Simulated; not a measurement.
Terminations of the (111) surface of silicon, measured from the surface 'H on every dangling bond'. Atoms come from or go to: Br: ½ Br2(g), C: graphite, Cl: ½ Cl2(g), Ge: germanium, H: ½ H2(g), P: black phosphorus, Si: silicon. ΔE is the energy of forming the row's surface from that one (negative: more stable at these reservoirs); the vacuum level's shift is aligned on the shared bottom. No zero-point or thermal terms. These are constructed structures in small cells; real faces may alloy, dewet or reconstruct in larger ones, and not all known structures of the face are among them. Slabs of about 14 Å, Fermi-Dirac smearing of 0.025 eV. Bottom of the slabs: built like the top, H on every dangling bond, free. Relaxed from the named starts with such symmetry as they have, on meshes of like density; energies extrapolated to zero smearing; spin only where a row says so; no spin-orbit coupling, no U. Brackets mark spin-polarised runs, whose order is one that fits the cell. Where a second, spin-polarised start was run, the lower counts. A dash marks a value that is undefined for that row (no clear gap, or no work function of a gapped slab) or was not read reliably on its mesh.

The numbers are results of PBE (plane waves to 420 eV, PAW), not measurements.

```
surface                                                                                                             atoms added per 1x1  ΔE per 1x1 (eV)  shift of the vacuum level (eV)  work function (eV)
------------------------------------------------------------------------------------------------------  -------------------------------  ---------------  ------------------------------  ------------------
Ge on the surface atoms and those under them, no caps                                                                +2 Ge, -1 H, -2 Si             1.11                            0.61                5.21
P on one of 4 atoms under the surface, no caps (like top atoms buckled by 0.9 Å) [spin, 1.0 μB a cell]          -1 H, +0.25 P, -0.25 Si             0.97                            0.56                   –
H on a one-bond Si at depth 0.0 Å, Cl on the other 3 dangling bonds                                                   +0.75 Cl, -0.75 H            -1.15                            0.95                   –
Ge on all atoms bonded under the surface atoms, H on every dangling bond                                                   +1 Ge, -1 Si                ?                           -0.02                   –
Ge on all surface atoms, no caps                                                                                     +1 Ge, -1 H, -1 Si             1.06                            0.17                4.56
Ge on one of 4 surface atoms, Cl on every dangling bond                                                 +1 Cl, +0.25 Ge, -1 H, -0.25 Si            -1.41                            1.27                   –
Ge on one of 4 atoms of the third shell, Cl on every dangling bond                                      +1 Cl, +0.25 Ge, -1 H, -0.25 Si                ?                            1.09                   –
C on one of 4 atoms under the surface, no caps (like top atoms buckled by 1.2 Å)                                +0.25 C, -1 H, -0.25 Si             1.50                           -0.04                4.43
Br on every dangling bond                                                                                                   +1 Br, -1 H            -1.08                            0.73                   –
C on one of 4 surface atoms, Cl on every dangling bond                                                   +0.25 C, +1 Cl, -1 H, -0.25 Si            -0.81                            1.04                   –
Ge on one of 4 atoms of the third shell, no caps (like top atoms buckled by 0.6 Å)                             +0.25 Ge, -1 H, -0.25 Si             1.19                            0.31                4.74
one Cl, on a one-bond Si at depth 0.0 Å [spin, 1.0 μB a cell]                                                            +0.25 Cl, -1 H                ?                            0.59                   –
```

Q: Fill in the missing entries.

A: 
- Ge on all atoms bonded under the surface atoms, H on every dangling bond, ΔE per 1x1 (eV): 0.08
- Ge on one of 4 atoms of the third shell, Cl on every dangling bond, ΔE per 1x1 (eV): -1.49
- one Cl, on a one-bond Si at depth 0.0 Å [spin, 1.0 μB a cell], ΔE per 1x1 (eV): 0.44
